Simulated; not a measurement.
**As: element substitutions**

Start from As in the A7 type structure (space group R-3m, No. 166; layered).

```yaml
crystal:
  lattice:
    - [1.88053, 1.08572, 3.57784]
    - [-1.88053, 1.08572, 3.57784]
    - [0.00000, -2.17144, 3.57784]
  atoms:
    - { symbol: As, position: [0.22600, 0.22600, 0.22600] }
    - { symbol: As, position: [0.77400, 0.77400, 0.77400] }
```

Each row replaces one element on all its sites; cell and atoms are relaxed.

Calculations: r2SCAN+rVV10, without spin-orbit coupling.

Candidates:
(a) As → Se
(b) As → Cu
(c) As → P

For the base:

- Volume per atom: 21.91 Å³

Task: Order them by volume per atom, lowest first.

Result: (b) As → Cu (11.29 Å³), (c) As → P (15.79 Å³), (a) As → Se (22.02 Å³)

Stability against distortions was not tested. For Se and P in this form, whether it has been made was not checked. All final runs are without spin polarisation. Se (to Pm-3m) and Cu (to Fm-3m) changed shape or symmetry markedly on relaxing and may have left the parent's structure type. This is not the structure that Se has at room temperature and ambient pressure. This is not the structure that P has at room temperature and ambient pressure.
